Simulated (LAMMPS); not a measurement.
Film growth with the substrate temperature varied; first case: 160 Hg and 160 Se atoms arriving one at a time, 3 ps apart with 0.2 eV each, on 928 Å² of the (001) face of HgSe (zinc blende) held at 210 K.

Level of theory: classical MD, pair style sw, file CdTeZnSeHgS0.sw, run in LAMMPS.

| T (K) | crystalline share | film | roughness | height | below the old surface |
|---|---|---|---|---|---|
| 210 | 0.54 | partly crystalline | 1.8 Å | 9.7 Å | 1 of 311 |
| 370 | 0.80 | crystalline | 2.4 Å | 10 Å | 3 of 313 |
| 520 | 0.55 | partly crystalline | 1.9 Å | 9.3 Å | 5 of 299 |
| 680 | 0.62 | partly crystalline | 1.4 Å | 8.8 Å | 22 of 294 |

Caution: growth rates of MD are many orders above those of real deposition.

Caution: the face is polar, and the species on top of the substrate isn't recorded. The substrates also differ between rows in thickness and in their ratio of Hg to Se, so the top species may differ too, and the rows don't show the effect of temperature alone.
